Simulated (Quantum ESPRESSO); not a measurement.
Output of a Quantum ESPRESSO run (abridged):

```
     Message from routine setup:
     using ibrav=0 with symmetry is DISCOURAGED, use correct ibrav instead
     G-vector sticks info
     --------------------
     sticks:   dense  smooth     PW     G-vecs:    dense   smooth      PW
     Sum         475     379    121                41163    29475    5177

     bravais-lattice index     =            0
     lattice parameter (alat)  =       5.8762  a.u.
     unit-cell volume          =     862.3100 (a.u.)^3
     number of atoms/cell      =           12
     number of atomic types    =            2
     number of electrons       =        48.00
     number of Kohn-Sham states=           28
     kinetic-energy cutoff     =      40.0000  Ry
     charge density cutoff     =     200.0000  Ry
     scf convergence threshold =      1.0E-09
     mixing beta               =       0.7000
     number of iterations used =            8  plain     mixing
     Exchange-correlation= SLA  PW   PBE  PBE
                           (   1   4   3   4   0   0   0)

     crystal axes: (cart. coord. in units of alat)
               a(1) = (   1.000000   0.000000   0.000000 )
               a(2) = (  -0.500000   0.866025   0.000000 )
               a(3) = (   0.000000   0.000000   4.907360 )

     reciprocal axes: (cart. coord. in units 2 pi/alat)
               b(1) = (  1.000000  0.577350 -0.000000 )
               b(2) = (  0.000000  1.154701  0.000000 )
               b(3) = (  0.000000 -0.000000  0.203776 )

     ./si_pbe_v1.uspp.F.UPF
     Pseudo is Ultrasoft + core correction, Zval =  4.0
     Using radial grid of  899 points,  6 beta functions with:
     Q(r) pseudized with  8 coefficients,  rinner =    0.900   0.900   0.900
                                                       0.900   0.900

     ./c_pbe_v1.2.uspp.F.UPF
     Pseudo is Ultrasoft + core correction, Zval =  4.0
     Using radial grid of  721 points,  4 beta functions with:
     Q(r) pseudized with  8 coefficients,  rinner =    1.100   1.100   1.100

     atomic species   valence    mass     pseudopotential
     Si                4.00    28.08500     Si( 1.00)
     C                 4.00    12.01100     C ( 1.00)

     12 Sym. Ops. (no inversion) found ( 6 have fractional translation)

   Cartesian axes

     site n.     atom                  positions (alat units)
         1        Si     tau(   1) = (   0.0000000   0.5773503   4.0877814  )
         2        Si     tau(   2) = (   0.5000000   0.2886751   1.6341017  )
         3        Si     tau(   3) = (   0.5000000   0.2886751   3.2707551  )
         4        Si     tau(   4) = (   0.0000000   0.5773503   0.8170754  )
         5        Si     tau(   5) = (   0.0000000   0.0000000   2.4523548  )
         6        Si     tau(   6) = (   0.0000000   0.0000000   4.9060346  )
         7        C      tau(   7) = (   0.0000000   0.0000000   4.2908480  )
         8        C      tau(   8) = (   0.0000000   0.0000000   1.8371682  )
         9        C      tau(   9) = (   0.0000000   0.5773503   3.4744106  )
        10        C      tau(  10) = (   0.5000000   0.2886751   1.0207308  )
        11        C      tau(  11) = (   0.5000000   0.2886751   2.6574333  )
        12        C      tau(  12) = (   0.0000000   0.5773503   0.2037536  )

     number of k points=    14
                       cart. coord. in units 2pi/alat
        k(    1) = (   0.0000000   0.0000000   0.0000000), wk =   0.0277778
        k(    2) = (   0.0000000   0.0000000  -0.1018878), wk =   0.0277778
        k(    3) = (   0.0000000   0.1924501   0.0000000), wk =   0.1666667
   [... 11 lines left out ...]

     Dense  grid:    41163 G-vectors     FFT dimensions: (  27,  27, 144)

     Smooth grid:    29475 G-vectors     FFT dimensions: (  24,  24, 120)

     Initial potential from superposition of free atoms

     starting charge      47.9957, renormalised to      48.0000

     Self-consistent Calculation

     iteration #  1     ecut=    40.00 Ry     beta= 0.70
     Davidson diagonalization with overlap
     ethr =  1.00E-02,  avg # of iterations =  2.7

     total energy              =    -125.80657634 Ry
     estimated scf accuracy    <       2.51513369 Ry

     iteration #  2     ecut=    40.00 Ry     beta= 0.70
     Davidson diagonalization with overlap
     ethr =  5.24E-03,  avg # of iterations =  2.1

     total energy              =    -126.59413168 Ry
     estimated scf accuracy    <       0.80910522 Ry

     iteration #  3     ecut=    40.00 Ry     beta= 0.70
     Davidson diagonalization with overlap
     ethr =  1.69E-03,  avg # of iterations =  2.0

     total energy              =    -126.69158883 Ry
     estimated scf accuracy    <       0.01855574 Ry

   [... 7 blocks of this kind left out ...]

     iteration # 11     ecut=    40.00 Ry     beta= 0.70
     Davidson diagonalization with overlap
     ethr =  7.18E-11,  avg # of iterations =  4.7

     total energy              =    -126.70038447 Ry
     estimated scf accuracy    <       0.00000001 Ry

     iteration # 12     ecut=    40.00 Ry     beta= 0.70
     Davidson diagonalization with overlap
     ethr =  2.72E-11,  avg # of iterations =  2.0

     End of self-consistent calculation

          k = 0.0000 0.0000 0.0000 (  3641 PWs)   bands (ev):

    -6.0750  -5.5655  -5.5309  -4.0746  -4.0460  -2.6132   0.7215   2.9979
     3.0357   6.7433   6.7696   8.0123   8.0123   8.1984   8.1984   8.3037
     8.3037   8.7694   8.7694   8.8489   8.8489   9.1133   9.1493   9.1493
    14.0860  14.2591  14.6545  15.1317

          k = 0.0000 0.0000-0.1019 (  3646 PWs)   bands (ev):

    -5.9424  -5.9424  -4.9076  -4.9076  -3.1326  -3.1326   1.4566   1.4566
     4.8637   4.8637   8.0709   8.0709   8.0709   8.0709   8.3859   8.3859
     8.5160   8.5160   8.5160   8.5160   9.0540   9.0540   9.0540   9.0540
    14.1535  14.1535  14.8886  14.8886

   [... 12 blocks of this kind left out ...]

     highest occupied, lowest unoccupied level (ev):     9.1493   11.1890

!    total energy              =    -126.70038447 Ry
     estimated scf accuracy    <          6.0E-10 Ry

     The total energy is the sum of the following terms:
     one-electron contribution =      31.89080823 Ry
     hartree contribution      =      14.20404305 Ry
     xc contribution           =     -48.46866681 Ry
     ewald contribution        =    -124.32656894 Ry

     convergence has been achieved in  12 iterations

     Forces acting on atoms (cartesian axes, Ry/au):

     atom    1 type  1   force =     0.00000000    0.00000000    0.00014348
     atom    2 type  1   force =    -0.00000000   -0.00000000    0.00014348
     atom    3 type  1   force =     0.00000000    0.00000000    0.00018302
     atom    4 type  1   force =     0.00000000    0.00000000    0.00018302
     atom    5 type  1   force =     0.00000000   -0.00000000    0.00020159
     atom    6 type  1   force =    -0.00000000   -0.00000000    0.00020159
     atom    7 type  2   force =     0.00000000    0.00000000   -0.00019186
     atom    8 type  2   force =    -0.00000000   -0.00000000   -0.00019186
     atom    9 type  2   force =    -0.00000000   -0.00000000   -0.00016243
     atom   10 type  2   force =     0.00000000   -0.00000000   -0.00016243
     atom   11 type  2   force =     0.00000000    0.00000000   -0.00017381
     atom   12 type  2   force =     0.00000000   -0.00000000   -0.00017381

     Total force =     0.000613     Total SCF correction =     0.000052

          total   stress  (Ry/bohr**3)                   (kbar)     P=      -31.85
  -0.00021266   0.00000000   0.00000000          -31.28        0.00        0.00
   0.00000000  -0.00021266  -0.00000000            0.00      -31.28       -0.00
   0.00000000  -0.00000000  -0.00022428            0.00       -0.00      -32.99

   JOB DONE.
```

Problem. Reconstruct the input of this run.

Solution. Other spellings and defaults could give the same log, and not every line can be read from it. The input that was run (DFT, PBE, plane waves, GBRV 1.5 ultrasoft (PBE) pseudopotentials):

```fortran
&CONTROL
    calculation = 'scf'
    outdir = './tmp/'
    pseudo_dir = './'
    tprnfor = .true.
    tstress = .true.
/
&SYSTEM
    ibrav = 0
    nat = 12
    ntyp = 2
    ecutwfc = 40
    ecutrho = 200
    occupations = 'fixed'
    nbnd = 28
/
&ELECTRONS
    conv_thr = 1.0d-9
    mixing_beta = 0.7
/
ATOMIC_SPECIES
Si    28.0850  si_pbe_v1.uspp.F.UPF
C     12.0110  c_pbe_v1.2.uspp.F.UPF
CELL_PARAMETERS {angstrom}
   3.109539634     0.000000000     0.000000000
  -1.554769817     2.692940317     0.000000000
   0.000000000     0.000000000    15.259629000
ATOMIC_POSITIONS {alat}
Si    0.000000000    0.577350269    4.087781427
Si    0.500000000    0.288675135    1.634101655
Si    0.500000000    0.288675135    3.270755136
Si    0.000000000    0.577350269    0.817075364
Si    0.000000000    0.000000000    2.452354785
Si    0.000000000    0.000000000    4.906034557
C     0.000000000    0.000000000    4.290847965
C     0.000000000    0.000000000    1.837168193
C     0.000000000    0.577350269    3.474410557
C     0.500000000    0.288675135    1.020730785
C     0.500000000    0.288675135    2.657433340
C     0.000000000    0.577350269    0.203753568
K_POINTS {automatic}
6 6 2  0 0 0
```

The starting cell comes from a database of computed structures (which also holds hypothetical and non-ambient phases and stackings), without a prior relaxation at this level. Its lattice was rescaled by a random factor within 2.5 % of one. With a pressure of about -3 GPa the cell is away from its equilibrium volume at this level.
